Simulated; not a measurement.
O on the 1x1 (100) surface of rock-salt MgO (cut with top plane Mg + O), one in a 2x2 cell, energies for each (36.2 Å²). Energies are against ½ O2(g), without zero-point or thermal terms; each row is named by its start.

Host crystal: rock-salt MgO, with a band gap (PBE, scalar-relativistic without spin-orbit coupling).

Computed with PBE (plane waves to 420 eV, PAW).

Model: 33-atom slab, 6.4 Å thick at the start under the adsorbate (thin: gaps and levels are the slab's own), 3x3x1 mesh, Fermi-Dirac 0.01 eV, dipole correction, 16 atoms held, the rest relaxed; each run with such symmetry as its start has; spin-polarised, no spin-orbit, no U, no dispersion correction.

A negative adsorption energy means that the adsorbate is more stable on the surface than in its reference. Heights count from the host atoms within 0.3 Å of the top one.

```tsv
starting site	E_ads (eV)	height (Å)	nearest host atom (Å)	bonded to	change of the vacuum step (eV)	lateral drift (Å)	moment (μB)
top O (the adsorbate paired with a surface O atom)	1.08	1.31	O 1.52	O	1.08	0.0	0.0
top Mg	[?]	2.06	Mg 2.02	Mg	1.46	0.0	2.0
hollow Mg-Mg-O-O	[?]	1.52	Mg 2.10	2 Mg	1.11	0.0	2.0
bridge Mg-O (span 2.1 Å)	2.02	[?]	Mg 2.04	Mg	1.33	0.1	2.0
```

Q: What belongs in the gaps?

A: 
- top Mg, E_ads (eV): 2.23
- hollow Mg-Mg-O-O, E_ads (eV): 1.60
- bridge Mg-O (span 2.1 Å), height (Å): 1.83
